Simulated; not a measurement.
Step 1 of the relaxation of N on the Si site in 6H silicon carbide, charge 0: positions (Å) and forces (eV/Å). These are PBE, PAW (plane waves to 420 eV) values and carry that method's errors. Γ-point k-points, spin-polarised from a moment of 1 μB. The relaxation began from the geometry relaxed at the charge before, with small random moves. Other starts of this defect can end lower.

```
144
Lattice="9.2849 0.0000 0.0000 0.0000 10.7213 0.0000 0.0000 0.0000 15.1865" Properties=species:S:1:pos:R:3:forces:R:3 pbc="T T T"
N      0.0260    -0.0205     7.5996   -0.7558    0.3259   -0.4984
Si     0.0036     0.0014    15.1740   -0.1263   -0.1705    0.0710
Si     0.0037     1.7791     2.5175   -0.0472    0.0546    0.3964
Si     0.0059     1.7890    12.6371   -0.0810   -0.0801   -0.1236
Si    -0.0047     3.5809     5.0553    0.0693   -0.2172   -0.0837
Si     0.0020     3.5883    10.1300    0.3591    0.1244   -0.0855
Si     1.5311     0.8939     5.0514   -0.1474   -1.0470    0.5443
Si     1.5533     0.9127    10.0319   -0.2782   -0.5099    0.2040
Si     1.4688     2.6788     7.6220    0.6753   -0.5212   -1.0052
Si     1.5518     2.6797    15.1810   -0.0597   -0.1496    0.0655
Si     1.5467     4.4678     2.5357    0.0499   -0.0785    0.0556
Si     1.5502     4.4751    12.6594   -0.0875   -0.1078   -0.1174
C     -0.0045    -0.0066     1.8975    0.0942   -0.0840   -0.2165
C     -0.0080     0.0390     9.2705    0.3694   -0.7400    0.7575
C      0.0336     1.7748     4.4312   -1.0141    0.3363   -0.3726
C     -0.0010     1.7803    14.5389    0.0697    0.2462    0.0061
C     -0.0261     3.6142     6.9430    0.1185   -0.2714    0.3574
C     -0.0003     3.5851    12.0204    0.0416    0.0053    0.1593
C      1.3806     0.7788     6.9894    1.0532    0.4406    0.5754
C      1.5350     0.8915    11.9755    0.0641    0.0553   -0.1447
C      1.5520     2.6724     1.9082   -0.0518    0.0803   -0.2239
C      1.5712     2.7042     9.4753   -0.5568    0.1631    0.6417
C      1.5425     4.4720     4.4384    0.0253    0.0311   -0.1400
C      1.5489     4.4695    14.5589   -0.0751   -0.0141   -0.1261
Si     0.0025     5.3878     7.5921    0.0143    0.1667   -0.0873
Si    -0.0017     5.3613    15.1853    0.0346    0.1222   -0.0210
Si     0.0015     7.1548     2.5343    0.0045    0.0770    0.1661
Si     0.0002     7.1540    12.6301   -0.0050    0.2401    0.0506
Si     0.0047     8.9553     5.0888    0.0734    0.9136   -0.4385
Si    -0.0087     8.9242    10.0363   -0.1475    0.9260    0.6769
Si     1.5513     6.2627     5.0604   -0.0025    0.0903    0.2048
Si     1.5504     6.2618    10.1318    0.0313   -0.2330   -0.1463
Si     1.5331     8.1214     7.6244   -0.0829   -0.4170   -0.3238
Si     1.5444     8.0363    15.1741    0.1046    0.0958    0.1899
Si     1.5431     9.8193     2.5170    0.0418   -0.0189    0.1467
Si     1.5488     9.8284    12.6313   -0.1674    0.0844   -0.0665
C      0.0002     5.3618     1.9079    0.0065    0.0192    0.0448
C      0.0052     5.3743     9.4953   -0.0693    0.1306    0.1291
C      0.0049     7.1744     4.4609   -0.1445   -0.3120   -0.1098
C      0.0041     7.1576    14.5406   -0.1636   -0.1826   -0.1191
C     -0.0317     9.1347     7.0208    0.8109   -0.5819    0.5000
C     -0.0046     8.9628    11.9798    0.0440   -0.2154   -0.1242
C      1.5370     6.3004     6.9586   -0.0180    0.0832    0.1634
C      1.5491     6.2573    12.0200    0.0479    0.0751    0.1458
C      1.5480     8.0300     1.9044   -0.0190   -0.0035   -0.2932
C      1.5571     8.0461     9.5334   -0.1330   -0.0264   -0.6476
C      1.5723     9.8024     4.4028   -0.5246    0.3700    0.3519
C      1.5490     9.8311    14.5414   -0.0031   -0.0578   -0.1230
Si     3.0518    -0.0514     7.5916   -0.1863    0.9143   -0.3528
Si     3.0949     0.0006    15.1748    0.0267   -0.1163    0.1814
Si     3.0873     1.7716     2.5366    0.0689    0.0363    0.3110
Si     3.0898     1.7827    12.6302   -0.0235    0.0309    0.0217
Si     3.0839     3.5698     5.0687    0.1317   -0.0704    0.0637
Si     3.0964     3.5885    10.1291    0.1996    0.0009   -0.2775
Si     4.6441     0.8796     5.0696   -0.0636    0.1242    0.2459
Si     4.6449     0.9016    10.1197    0.0713   -0.3923   -0.2924
Si     4.6472     2.6846     7.5989   -0.2598   -0.3193   -0.2066
Si     4.6422     2.6729    15.1809    0.0349   -0.1155    0.0685
Si     4.6433     4.4604     2.5348    0.0288   -0.1406    0.0548
Si     4.6379     4.4644    12.6571    0.1486    0.0226   -0.1537
C      3.0931    -0.0105     1.9059    0.0063   -0.0170   -0.2748
C      3.0841    -0.0219     9.4748    0.4699    0.3677    0.3356
C      3.0808     1.7634     4.4694    0.2614    0.3712   -0.4192
C      3.0950     1.7803    14.5394   -0.0807    0.1469   -0.0728
C      3.0748     3.5486     6.9646   -0.3447    0.1505    0.0516
C      3.0929     3.5812    12.0164   -0.0489   -0.0371    0.1874
C      4.6374     0.8942     6.9652   -0.1638   -0.1063    0.0072
C      4.6458     0.9000    12.0178   -0.1246   -0.1002    0.0102
C      4.6473     2.6549     1.9195   -0.1210    0.1549   -0.1618
C      4.6419     2.6912     9.4939    0.1272    0.0519    0.2187
C      4.6471     4.4505     4.4349   -0.0708    0.0012    0.0565
C      4.6459     4.4630    14.5519   -0.1102   -0.0033    0.0646
Si     3.0827     5.3675     7.6006   -0.0522   -0.0892   -0.3316
Si     3.0934     5.3575    15.1829    0.1260   -0.0271    0.1783
Si     3.0929     7.1383     2.5288    0.0964    0.1104    0.1270
Si     3.0984     7.1518    12.6533    0.0276   -0.1102    0.0052
Si     3.1042     8.9300     5.0497   -0.1515   -0.0252   -0.0667
Si     3.0963     8.9336    10.1339    0.1144    0.1367    0.0312
Si     4.6472     6.2479     5.0559   -0.1623   -0.0667    0.0676
Si     4.6481     6.2551    10.1282   -0.0708    0.0161   -0.1409
Si     4.6476     8.0272     7.5911   -0.1493    0.3076   -0.2917
Si     4.6423     8.0417    15.1813   -0.0324   -0.0871    0.1422
Si     4.6409     9.8195     2.5278    0.0583    0.0986    0.0810
Si     4.6388     9.8255    12.6550    0.1588    0.1256   -0.1004
C      3.0954     5.3543     1.9062    0.0323   -0.1213   -0.0872
C      3.0947     5.3678     9.4916    0.0509    0.1800    0.2714
C      3.0931     7.1441     4.4315    0.2297   -0.1529   -0.1353
C      3.0946     7.1410    14.5552    0.0204    0.1310   -0.1442
C      3.0746     8.9246     6.9337    0.6309   -0.3084    0.3742
C      3.1029     8.9382    12.0263   -0.1165   -0.0287    0.0127
C      4.6465     6.2306     6.9600    0.0042    0.0431    0.0679
C      4.6480     6.2556    12.0227   -0.0920   -0.0064    0.1180
C      4.6467     8.0320     1.9066   -0.1093   -0.0094   -0.1675
C      4.6438     8.0485     9.5017   -0.1051   -0.0421   -0.1110
C      4.6403     9.8227     4.4316    0.1214    0.0149   -0.2051
C      4.6466     9.8274    14.5468   -0.1463    0.0212    0.0527
Si     6.1977    -0.0173     7.5783    0.9244    0.2847    0.3918
Si     6.1883    -0.0021    15.1750    0.1097   -0.0369    0.1154
Si     6.1957     1.7701     2.5421    0.1221    0.0944    0.1495
Si     6.1967     1.7810    12.6367    0.0159    0.1615   -0.0664
Si     6.1999     3.5631     5.0650   -0.0835    0.0884   -0.0409
Si     6.1933     3.5846    10.1231    0.0832   -0.0323   -0.0244
Si     7.7454     0.8549     5.0753    0.9606    0.5706    0.6467
Si     7.7427     0.9346    10.0804    0.1929   -0.6157   -0.7486
Si     7.7491     2.6796     7.6121    0.6522   -0.7864   -0.4599
Si     7.7366     2.6814    15.1770   -0.0030   -0.2250    0.1721
Si     7.7387     4.4720     2.5302   -0.0388   -0.2082    0.1393
Si     7.7349     4.4755    12.6580    0.0699   -0.0476   -0.1735
C      6.1952    -0.0053     1.8986   -0.1725   -0.1567   -0.0538
C      6.2194     0.0103     9.5015   -0.8066   -0.0552   -0.1321
C      6.2073     1.7720     4.4655   -0.1091   -0.0094   -0.2414
C      6.1911     1.7805    14.5398    0.0768    0.1021   -0.0442
C      6.2182     3.5433     6.9590   -0.3105    0.3193    0.0291
C      6.1943     3.5844    12.0220   -0.0660   -0.1398    0.0367
C      7.9166     0.7800     7.0461   -1.3308    0.5464   -0.5485
C      7.7505     0.8889    11.9750    0.1135    0.2343    0.3149
C      7.7349     2.6730     1.9092    0.0902    0.0634   -0.1717
C      7.7672     2.7180     9.4810   -0.6172    0.0094    0.5222
C      7.7341     4.4718     4.4344    0.0922   -0.0219   -0.1329
C      7.7343     4.4673    14.5534    0.1478    0.0634   -0.0414
Si     6.2061     5.3612     7.5930    0.0128    0.0781   -0.1024
Si     6.1931     5.3513    15.1859   -0.1291    0.1461    0.0962
Si     6.1930     7.1444     2.5243   -0.0765   -0.0785    0.1965
Si     6.1940     7.1461    12.6575   -0.1383    0.1174   -0.0627
Si     6.1829     8.9328     5.0507    0.2522    0.1889   -0.2280
Si     6.1825     8.9322    10.1331   -0.0860    0.5472    0.0327
Si     7.7426     6.2634     5.0594   -0.1345    0.0681    0.0551
Si     7.7335     6.2621    10.1307    0.0634   -0.2115   -0.1650
Si     7.7628     8.0830     7.6100   -0.9648    0.5396   -0.2030
Si     7.7359     8.0397    15.1722    0.0211    0.0068    0.1436
Si     7.7359     9.8174     2.5172    0.0929    0.2628    0.1848
Si     7.7344     9.8330    12.6338    0.1084   -0.0921   -0.0967
C      6.1935     5.3509     1.9063   -0.1002    0.0323   -0.1218
C      6.1967     5.3678     9.4967   -0.0963    0.0171   -0.0037
C      6.1841     7.1438     4.4310    0.2192   -0.0172   -0.1929
C      6.1848     7.1448    14.5536    0.1220   -0.0691   -0.0251
C      6.1791     8.9443     6.9177    0.0415   -0.5787    0.7918
C      6.1845     8.9376    12.0287    0.0050   -0.0739    0.0014
C      7.7526     6.2971     6.9550    0.0101   -0.0990    0.0659
C      7.7339     6.2649    12.0175    0.0983   -0.1161    0.1918
C      7.7372     8.0354     1.9057    0.0463   -0.0844   -0.2241
C      7.6969     8.0412     9.5097    0.7120   -0.0801   -0.3645
C      7.7468     9.8563     4.4125   -0.1791   -1.1276    0.0058
C      7.7348     9.8256    14.5366    0.0829    0.1379    0.0048
```

The cell's energy here lies 1.13 eV above the relaxed end, reached after 12 steps.
